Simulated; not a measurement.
For ScCl₃ (R-3, No. 148), PBE-D4 (PAW) gives:

- lattice parameter a: 6.361 Å
- c axis length: 17.769 Å
- formation enthalpy: -2.292 eV/atom

Question: What does r²SCAN+rVV10 (PAW) give for the same quantities?

Answer: 
- lattice constant a: 6.347 Å (drops by 0.2 %)
- lattice parameter c: 17.581 Å (drops by 1.1 %)
- formation enthalpy: -2.520 eV/atom (moves by -0.228 eV/atom)

Changes are worked out from the printed values.

Unless a cell is named, each level is at its own relaxed cell (PBE-D4 25.94, r²SCAN+rVV10 25.56 Å³/atom).

The program's density-functional and Hartree–Fock values are scalar-relativistic unless marked +SOC, with PAW data made under PBE.
